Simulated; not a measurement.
# The (001) (indexed on the two-atom tetragonal cell) surface of TiAl in its 1x1 cell (cut with top plane Al, bottom plane Ti), outermost plane spacing 2.03 Å in the ideal cut

Level of theory: r2SCAN, at the PBE geometry (plane waves to 500 eV, PAW).

Model: 6-atom slab, Al3Ti3, 10.2 Å thick at the start (thin: gaps and levels are the slab's own), 13x13x1 mesh, Fermi-Dirac 0.1 eV, dipole correction, single point; on the structure that PBE left under its start's symmetry; no spin, no spin-orbit, no U.

| Property | Result |
|---|---|
| surface energy (mean of two unlike faces) | 143 meV/Å² |
| work function of the top face | 4.10 eV |
| cost | about 22 core-seconds (a rough figure) |
